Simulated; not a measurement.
# Rock-salt CsCl (model structure)

Level of theory: r²SCAN+rVV10 (plane waves, PAW).

Run with plane-wave cutoff 500 eV, 8×8×8 k mesh, gaussian smearing 0.02 eV, scalar-relativistic PAW data made under PBE.

Cell (relaxed at this level):

```
CELL_PARAMETERS angstrom
      0.00000     3.46199     3.46199
      3.46199     0.00000     3.46199
      3.46199     3.46199     0.00000
ATOMIC_POSITIONS crystal
  Cs 0.00000 0.00000 0.00000
  Cl 0.50000 0.50000 0.50000
```

| Item | Result |
|---|---|
| band gap | 5.43 eV (on the SCF k mesh) |

Note: the relaxation could raise the start's symmetry but not lower it, so the cell can be a saddle point.

Spin–orbit coupling is not included.

Static lattice: no zero-point or thermal effects.

Computing time: about 19 core-seconds (a rough figure).

A model structure was made by putting elements into a prototype or built by hand; it is no filed structure, need not be a known phase, and can be a saddle point held by its symmetry.
